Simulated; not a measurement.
```yaml
crystal:
  lattice:
    - [0.00000, 5.62270, 5.62270]
    - [5.62181, 0.00010, 5.62260]
    - [5.62181, 5.62260, 0.00010]
  atoms:
    - { symbol: Ga, position: [0.99850, 0.99744, 0.99744] }
    - { symbol: Ga, position: [0.00520, 0.99549, 0.50453] }
    - { symbol: Ga, position: [0.00520, 0.50453, 0.99549] }
    - { symbol: Ga, position: [0.00662, 0.49744, 0.49744] }
    - { symbol: Ga, position: [0.50231, 0.00269, 0.00269] }
    - { symbol: Ga, position: [0.49478, 0.00453, 0.49549] }
    - { symbol: Ga, position: [0.49478, 0.49549, 0.00453] }
    - { symbol: Ga, position: [0.49231, 0.50269, 0.50269] }
    - { symbol: As, position: [0.12492, 0.12503, 0.12503] }
    - { symbol: P, position: [0.12508, 0.12492, 0.62492] }
    - { symbol: P, position: [0.12508, 0.62492, 0.12492] }
    - { symbol: P, position: [0.12482, 0.62505, 0.62505] }
    - { symbol: P, position: [0.62508, 0.12505, 0.12505] }
    - { symbol: As, position: [0.62515, 0.12485, 0.62485] }
    - { symbol: As, position: [0.62515, 0.62485, 0.12485] }
    - { symbol: As, position: [0.62501, 0.62503, 0.62503] }
```

The mixing enthalpy is taken against the end members in the zinc blende type, relaxed in the same cell and mesh.

All values below come from PBE (plane waves to 420 eV, PAW). No spin–orbit coupling; PBE gaps are too small against experiment. Its k-point mesh 4×4×4, Fermi–Dirac width 0.01 eV.

Give the composition and order of this alloy cell, and its volume, bond lengths, mixing enthalpy and gap.

A 16-atom cell of Ga(P,As) started in the zinc blende structure, site fractions P 0.500, As 0.500, short-range order -0.17 in the first shell of the mixed sites (0 is random, a negative value favours unlike neighbours), space group Ima2 at the end, an ordered arrangement that its symmetry holds.
```
Item                                                                                                   Result
----------------------------------------------------------  -------------------------------------------------
volume per atom                                                                                      22.22 Å³
Ga–P bonds                                                       2.407 Å on average, from 2.386 to 2.425 (16)
As–Ga bonds                                                      2.462 Å on average, from 2.451 to 2.477 (16)
mixing enthalpy per site of the mixed sublattice                                                       20 meV
departure of the mean lattice parameter from Vegard's line  under 0.15 %, inside the noise of the relaxations
PBE gap over the mesh and listed points off it                                                        0.78 eV
```
